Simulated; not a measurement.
Bader charge (e) of the atoms of the slab's upper half, from the top down, for a constructed model of the (0001) surface of hcp Zr, a pseudomorphic layer of Ru in the host's stacking (bottom of the slab: a bare face, its two planes held).

The numbers are results of PBE (plane waves to 420 eV, PAW), not measurements.

Model: 7-atom slab, 15.7 Å thick at the start, 13x13x1 mesh, Fermi-Dirac 0.1 eV, dipole correction, 2 atoms held, the rest relaxed; symmetry of the start imposed; no spin, no spin-orbit, no U. It is one candidate, not shown to be the stable structure of the face.

Q: The atoms and their depths (Å) are Ru7 0.00, Zr6 1.74, Zr5 4.55, Zr4 7.08. Give the Bader charge (e) of each.

A: Ru7 -0.79, Zr6 0.86, Zr5 -0.09, Zr4 0.03.
